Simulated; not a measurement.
BN (P6_3mc) under hydrostatic pressure (compression positive): electron mass along z by r2SCAN, rigid bands (plane waves, PAW, scalar-relativistic). The unloaded cell, whose axes the loads refer to:

```yaml
crystal:
  lattice:
    - [2.54101, 0.00000, 0.00000]
    - [-1.27050, 2.20058, 0.00000]
    - [0.00000, 0.00000, 4.20329]
  atoms:
    - { symbol: B, position: [0.33333, 0.66667, 0.00027] }
    - { symbol: B, position: [0.66667, 0.33333, 0.50027] }
    - { symbol: N, position: [0.33333, 0.66667, 0.37473] }
    - { symbol: N, position: [0.66667, 0.33333, 0.87473] }
```

```tsv
hydrostatic pressure (compression positive) (GPa)	volume per atom (Å³)	electron mass along z (mₑ)
-18	6.19	0.306
-9	6.02	0.302
0	5.88	0.298
9	5.75	0.295
18	5.63	?
```

**Question.** Fit a straight line to ln(electron mass along z) against the load over the rows given, and predict the row at 18 GPa.

**Answer.** The means are x̄ = -4.500 GPa and ȳ = -1.2032; Σ(x − x̄)(y − ȳ) = -0.5542 and Σ(x − x̄)² = 405.0, so the slope is -0.137 % per GPa, and the rows given lie within 0.13 % of the line. At 18 GPa the line gives 0.291 mₑ; the calculation gives 0.292 mₑ, 0.30 % from it.

Masses are for dilute carriers at 300 K, harmonic means over directions unless an axis is named. Spin-orbit coupling is left out. Stresses and pressures are the targets of the relaxation. The structure type is held at every load. Geometry: cell and atoms relaxed with PBEsol.
